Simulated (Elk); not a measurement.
**How far to go with the basis cutoff: Tl (P-3m1, 2 atoms in the cell)**

```
Tl
1.0
    1.72481    -2.98746     0.00000
    1.72481     2.98746     0.00000
    0.00000     0.00000     5.50344
Tl
2
Cartesian
  1.72481   0.99582   1.42586
  1.72481  -0.99582   4.12758
```

Computed with PBE, all-electron FP-LAPW, Elk's shipped species files, APW+lo basis with extra local orbitals (Elk).

Base settings: xctype = 20; rgkmax = 7.5; stype = 3; swidth = 0.00367493 Ha; ngridk = 4 4 2; tforce = true; gmaxvr = 18 1/bohr; lmaxapw = 10; lmaxo = 8; nxlo = 2.

The second cell is the first with its lattice scaled by 0.98.

The mesh stays at the base's, so the ladder's end is converged at best in this setting alone.

Only quantities that move along the ladder and can be compared are tabulated.

The starting cell has typed, rounded lattice constants, without a prior relaxation at this level. Its lattice was rescaled by up to half a per cent. One atom was moved a little off its site on purpose. Values depend on the basis (sphere radii, cutoffs, local orbitals), which need not be converged. Without a gap this mesh is coarse (it stands for a supercell whose shortest vector is 11 Å).

| rgkmax | free energy less the last step's (meV/atom) | energy of the compressed cell less the first (meV/atom) |
|---|---|---|
| 4.44 | 5363.83 | 454.86 |
| 4.74 | 4438.39 | 118.28 |
| 5.03 | 3263.59 | 10.65 |
| 5.3 | 2588.47 | -162.95 |
| 5.56 | 1776.25 | 193.21 |
| 5.81 | 1437.77 | 56.32 |
| 6.27 | 821.35 | 27.25 |
| 6.71 | 468.90 | 58.58 |
| 7.12 | 277.12 | 54.93 |
| 7.5 | 159.75 | 72.83 |
| 7.87 | 97.09 | 66.03 |
| 8.22 | 54.42 | 73.18 |
| 8.71 | 23.52 | 76.68 |
| 9.19 | 8.91 | 75.88 |
| 9.92 | 0.00 | 76.21 |

Coarsest rgkmax that holds the free energy within 5 meV/atom: not settled: the last two steps still differ by 8.9 meV/atom, over half the tolerance, so the ladder does not show it.

Coarsest rgkmax that holds the energy of the compressed cell less the first within 1 meV/atom of the last step, with all finer ones: 8.71; the step before is off by 3.0 meV/atom.
